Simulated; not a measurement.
Band offset of BeTe/MgSe (110) on BeTe by the potential line-up, from a (110) superlattice of 7 layers of BeTe and 7 of MgSe (both in the zinc blende type), in-plane lattice that of BeTe; the cell holds Be7Te7Mg7Se7 (MgSe held in this type, which need not be the stable form). Offsets are the edge of MgSe less that of BeTe.

Methods: PBE (plane waves to 420 eV, PAW); HSE06 (plane waves to 420 eV, PAW). Geometries and values that name no level are of the first. No spin–orbit coupling; with elements this heavy it can move edges by tenths of an eV. Its k-point mesh 6×4×1, Fermi–Dirac width 0.01 eV. HSE06 ran on meshes of its own (5×4×5); its edges and gaps are taken over the mesh and over extra points off it, mostly where PBE has its edges.

```tsv
quantity (eV)	BeTe	MgSe
valence edge over the bulk's mean potential (HSE06)	0.481	0.295
conduction edge over the same (HSE06)	3.182	3.564
```

In the superlattice the mean electrostatic potential energy in MgSe lies -1.150 eV against that in BeTe (PBE).

Problem. Work out the offsets and the type of alignment.

Solution. Valence: 0.295 − (0.481) + (-1.150) = -1.34 eV. Conduction: 3.564 − (3.182) + (-1.150) = -0.77 eV. The junction is type II (staggered).
